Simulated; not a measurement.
The parent structure is PbTiO₃ (space group P4mm, No. 99).

```yaml
crystal:
  lattice:
    - [3.84262, 0.00000, 0.00000]
    - [0.00000, 3.84262, 0.00000]
    - [0.00000, 0.00000, 4.48585]
  atoms:
    - { symbol: Ti, position: [0.50000, 0.50000, 0.47505] }
    - { symbol: Pb, position: [0.00000, 0.00000, 0.02357] }
    - { symbol: O, position: [0.50000, 0.50000, 0.86318] }
    - { symbol: O, position: [0.50000, 0.00000, 0.37210] }
    - { symbol: O, position: [0.00000, 0.50000, 0.37210] }
```

Cartesian axes are those of the cell as printed.

Calculations: r2SCAN/PAW, without spin-orbit coupling, earlier PAW set.

Before the change:

| Item | Value |
|---|---|
| Volume per atom | 13.25 Å³ |

Now apply this change: uniaxial stress, 5 GPa tension along z, with the cell and atoms free to relax against it.

Question: What does the calculation give for the energy relative to the base after the change?

Answer: The energy grows by 28 meV/atom.

Question: How does this affect the valley order?

Answer: The valley order (the lowest conduction-band minima on the path, energy above the VBM, named in the base's zone) amounts to Z (0, 0, 1/2) 2.50 eV; X (0, 1/2, 0) 3.10 eV; M (1/2, 1/2, 0) 3.13 eV; A (1/2, 1/2, 1/2) 3.23 eV.

Question: Estimate the effect on the volume per atom.

Answer: The volume per atom goes up by 1.317 Å³, from 13.25 Å³ to 14.56 Å³.

With Pb present, leaving out spin-orbit coupling can change the band edges. The levels and masses belong to the bands next to the band gap. Load acts through the strain it causes; cell and atoms are relaxed under it. Beyond what the load breaks, stability against distortions was not tested. The final runs are not spin-polarised. Under uniaxial stress, 5 GPa tension along z the cell changed shape so far that it is another structure.
